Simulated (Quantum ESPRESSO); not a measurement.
## Quantum ESPRESSO run on BaW6O18 (P6mm, 25 atoms in the cell): self-consistent single point

Computed with LDA (PZ), GBRV 1.5 ultrasoft (LDA) pseudopotentials (plane waves; Quantum ESPRESSO).

The input file:

```fortran
&CONTROL
    calculation = 'scf'
    prefix = 'Ba(WO3)6'
    outdir = './work'
    pseudo_dir = './'
    tprnfor = .true.
    tstress = .true.
/
&SYSTEM
    ibrav = 0
    nat = 25
    ntyp = 3
    ecutwfc = 40
    ecutrho = 320
    occupations = 'smearing'
    smearing = 'cold'
    degauss = 0.0073499
/
&ELECTRONS
    conv_thr = 1.0e-11
/
ATOMIC_SPECIES
Ba   137.3270  ba_lda_v1.uspp.F.UPF
W    183.8400  w_lda_v1.2.uspp.F.UPF
O     15.9990  o_lda_v1.2.uspp.F.UPF
ATOMIC_POSITIONS {crystal}
Ba    0.0000000000    0.0000000000    0.5729300000
W     0.5000000000    0.5000000000    0.7514800000
W     0.0000000000    0.5000000000    0.7514800000
W     0.5000000000    0.0000000000    0.7514800000
W     0.5000000000    0.5000000000    0.2499200000
W     0.0000000000    0.5000000000    0.2499200000
W     0.5000000000    0.0000000000    0.2499200000
O     0.5000000000    0.5000000000    0.9986600000
O     0.0000000000    0.5000000000    0.9986600000
O     0.5000000000    0.0000000000    0.9986600000
O     0.5000000000    0.5000000000    0.5009700000
O     0.0000000000    0.5000000000    0.5009700000
O     0.5000000000    0.0000000000    0.5009700000
O     0.7881650000    0.5763300000    0.2524700000
O     0.2118350000    0.7881650000    0.2524700000
O     0.4236700000    0.2118350000    0.2524700000
O     0.2118350000    0.4236700000    0.2524700000
O     0.7881650000    0.2118350000    0.2524700000
O     0.5763300000    0.7881650000    0.2524700000
O     0.7909600000    0.5819200000    0.7460300000
O     0.2090400000    0.7909600000    0.7460300000
O     0.4180800000    0.2090400000    0.7460300000
O     0.2090400000    0.4180800000    0.7460300000
O     0.7909600000    0.2090400000    0.7460300000
O     0.5819200000    0.7909600000    0.7460300000
K_POINTS {automatic}
3 3 3  0 0 0
CELL_PARAMETERS {angstrom}
   7.4024399480     0.0000000000     0.0000000000
  -3.7012199740     6.4107010450     0.0000000000
   0.0000000000     0.0000000000     7.6245500000
```

Log, with long lists cut:

```
     Message from routine setup:
     using ibrav=0 with symmetry is DISCOURAGED, use correct ibrav instead
     G-vector sticks info
     --------------------
     sticks:   dense  smooth     PW     G-vecs:    dense   smooth      PW
     Sum        4303    2161    595               235973    83531   12181

     bravais-lattice index     =            0
     lattice parameter (alat)  =      13.9886  a.u.
     unit-cell volume          =    2441.6940 (a.u.)^3
     number of atoms/cell      =           25
     number of atomic types    =            3
     number of electrons       =       202.00
     number of Kohn-Sham states=          121
     kinetic-energy cutoff     =      40.0000  Ry
     charge density cutoff     =     320.0000  Ry
     scf convergence threshold =      1.0E-11
     mixing beta               =       0.7000
     number of iterations used =            8  plain     mixing
     Exchange-correlation= SLA  PZ   NOGX NOGC
                           (   1   1   0   0   0   0   0)

     crystal axes: (cart. coord. in units of alat)
               a(1) = (   1.000000   0.000000   0.000000 )
               a(2) = (  -0.500000   0.866025   0.000000 )
               a(3) = (   0.000000   0.000000   1.030005 )

     reciprocal axes: (cart. coord. in units 2 pi/alat)
               b(1) = (  1.000000  0.577350 -0.000000 )
               b(2) = (  0.000000  1.154701  0.000000 )
               b(3) = (  0.000000 -0.000000  0.970869 )

     ./ba_lda_v1.uspp.F.UPF
     Pseudo is Ultrasoft + core correction, Zval = 10.0
     Using radial grid of  907 points,  7 beta functions with:
     Q(r) pseudized with  6 coefficients,  rinner =    1.700   1.700   1.700
                                                       1.700   1.700   1.700
                                                       1.700

     ./w_lda_v1.2.uspp.F.UPF
     Pseudo is Ultrasoft + core correction, Zval = 14.0
   [... lines left out ...]
        22        O      tau(  22) = (   0.3135600   0.1810340   0.7684146  )
        23        O      tau(  23) = (   0.0000000   0.3620679   0.7684146  )
        24        O      tau(  24) = (   0.6864400   0.1810340   0.7684146  )
        25        O      tau(  25) = (   0.1864400   0.6849915   0.7684146  )

     number of k points=     6  Marzari-Vanderbilt smearing, width (Ry)=  0.0073
                       cart. coord. in units 2pi/alat
        k(    1) = (   0.0000000   0.0000000   0.0000000), wk =   0.0740741
        k(    2) = (   0.0000000   0.0000000   0.3236230), wk =   0.1481481
        k(    3) = (   0.0000000   0.3849002   0.0000000), wk =   0.4444444
        k(    4) = (   0.0000000   0.3849002   0.3236230), wk =   0.8888889
        k(    5) = (   0.3333333   0.5773503   0.0000000), wk =   0.1481481
        k(    6) = (   0.3333333   0.5773503   0.3236230), wk =   0.2962963

     Dense  grid:   235973 G-vectors     FFT dimensions: (  80,  80,  90)

     Smooth grid:    83531 G-vectors     FFT dimensions: (  60,  60,  60)

     Initial potential from superposition of free atoms

     starting charge     201.3856, renormalised to     202.0000

     negative rho (up, down):  4.666E-01 0.000E+00
     Self-consistent Calculation

     iteration #  1     ecut=    40.00 Ry     beta= 0.70
     Davidson diagonalization with overlap
     ethr =  1.00E-02,  avg # of iterations =  2.0

     negative rho (up, down):  4.566E-01 0.000E+00

     total energy              =   -1603.05757419 Ry
     estimated scf accuracy    <       9.86267854 Ry

     iteration #  2     ecut=    40.00 Ry     beta= 0.70
     Davidson diagonalization with overlap
     ethr =  4.88E-03,  avg # of iterations =  4.3

     negative rho (up, down):  4.729E-01 0.000E+00

     total energy              =   -1600.55305600 Ry
     estimated scf accuracy    <      42.33058325 Ry

     iteration #  3     ecut=    40.00 Ry     beta= 0.70
     Davidson diagonalization with overlap
     ethr =  4.88E-03,  avg # of iterations =  2.5

     negative rho (up, down):  4.697E-01 0.000E+00

     total energy              =   -1608.26863518 Ry
     estimated scf accuracy    <       1.59510859 Ry

   [... 12 blocks of this kind left out ...]

     iteration # 16     ecut=    40.00 Ry     beta= 0.70
     Davidson diagonalization with overlap
     ethr =  4.30E-12,  avg # of iterations =  2.0

     negative rho (up, down):  4.683E-01 0.000E+00

     total energy              =   -1608.41817041 Ry
     estimated scf accuracy    <          3.0E-11 Ry

     iteration # 17     ecut=    40.00 Ry     beta= 0.70
     Davidson diagonalization with overlap
     ethr =  1.00E-13,  avg # of iterations =  4.3

     negative rho (up, down):  4.683E-01 0.000E+00
     End of self-consistent calculation

          k = 0.0000 0.0000 0.0000 ( 10427 PWs)   bands (ev):

   -67.9397 -67.9386 -67.9386 -67.7100 -67.7091 -67.7091 -32.3166 -32.3166
   -32.3124 -32.2520 -32.2024 -32.2024 -32.1141 -32.1065 -32.1065 -32.0661
   -32.0560 -32.0560 -31.9909 -31.9518 -31.9518 -31.9077 -31.9009 -31.9009
   -20.3093 -11.7689 -11.3768 -11.2337 -11.2337 -10.9375 -10.9375 -10.7143
   -10.6903 -10.6903  -9.9252  -9.9252  -9.8438  -9.4865  -9.4428  -9.4298
    -9.4298  -9.3630  -9.3630  -5.3706  -5.2913  -5.2913  -0.4779  -0.4779
    -0.3089  -0.3077  -0.2625  -0.2625  -0.1360  -0.0355  -0.0355   0.6428
     0.8927   1.0425   1.1029   1.1029   2.8519   2.9228   2.9995   2.9995
     3.1081   3.1081   3.3355   3.3545   3.4877   3.4877   3.5070   3.6157
     3.6157   3.8593   3.8673   3.9365   3.9365   4.1230   4.1265   4.1265
     4.1829   4.1829   4.5944   4.5944   4.6183   4.6183   4.8387   4.8387
     4.9231   5.2858   5.2858   5.3704   5.3704   5.3809   5.4914   5.5109
     5.5109   6.4148   6.4481   6.4481   7.2922   7.4615   7.4615   8.5657
     8.5657   9.0744   9.0744  10.3496  10.4394  10.6023  10.6023  10.7612
    10.8441  10.8441  11.0197  11.6622  11.9708  11.9844  11.9844  12.0162
    12.2536

          k = 0.0000 0.0000 0.3236 ( 10433 PWs)   bands (ev):

   -67.9397 -67.9386 -67.9386 -67.7101 -67.7091 -67.7091 -32.3166 -32.3166
   -32.3123 -32.2522 -32.2027 -32.2027 -32.1092 -32.1019 -32.1019 -32.0660
   -32.0561 -32.0561 -31.9911 -31.9521 -31.9521 -31.9127 -31.9054 -31.9054
   -20.3093 -11.7136 -11.3653 -11.1878 -11.1878 -10.8555 -10.8555 -10.5044
   -10.5044 -10.4936  -9.9244  -9.9244  -9.8548  -9.8430  -9.8079  -9.8079
    -9.4876  -9.4309  -9.4309  -5.3707  -5.2908  -5.2908  -0.4499  -0.4499
    -0.3075  -0.1362  -0.0986  -0.0986   0.6319   0.6889   0.8008   0.8008
     1.0334   1.2015   1.3999   1.3999   2.0654   2.2564   2.2564   2.5841
     2.9490   2.9593   2.9593   3.2539   3.2539   3.3882   3.5153   3.5153
     3.6368   3.6368   3.7884   3.9521   3.9916   4.0074   4.0074   4.1775
     4.1775   4.1836   4.6420   4.6420   4.6592   4.6592   4.6638   4.7253
   [... lines left out ...]
     the Fermi energy is     8.4567 ev
!    total energy              =   -1608.41817041 Ry
   [... lines left out ...]
     atom   14 type  3   force =     0.00000000   -0.00765602    0.00072864
     atom   15 type  3   force =     0.00663031   -0.00382801    0.00072864
     atom   16 type  3   force =     0.00663031    0.00382801    0.00072864
     atom   17 type  3   force =    -0.00000000    0.00765602    0.00072864
     atom   18 type  3   force =    -0.00663031    0.00382801    0.00072864
     atom   19 type  3   force =    -0.00663031   -0.00382801    0.00072864
     atom   20 type  3   force =     0.00000000   -0.00376996   -0.00286902
     atom   21 type  3   force =     0.00326488   -0.00188498   -0.00286902
     atom   22 type  3   force =     0.00326488    0.00188498   -0.00286902
     atom   23 type  3   force =    -0.00000000    0.00376996   -0.00286902
     atom   24 type  3   force =    -0.00326488    0.00188498   -0.00286902
     atom   25 type  3   force =    -0.00326488   -0.00188498   -0.00286902

     Total force =     0.024808     Total SCF correction =     0.000004

     negative rho (up, down):  4.683E-01 0.000E+00
          total   stress  (Ry/bohr**3)                   (kbar)     P=      -50.55
  -0.00032904  -0.00000000  -0.00000000          -48.40       -0.00       -0.00
  -0.00000000  -0.00032904   0.00000000           -0.00      -48.40        0.00
  -0.00000000   0.00000000  -0.00037280           -0.00        0.00      -54.84

   JOB DONE.
```

The run converged in 17 iterations.

The starting cell comes from a database of computed structures (which also holds hypothetical and non-ambient phases and stackings), without a prior relaxation at this level. Spin polarisation is off. With a pressure of about -5 GPa the cell is away from its equilibrium volume at this level.

Cost on one core of a shared machine: roughly 7 min.
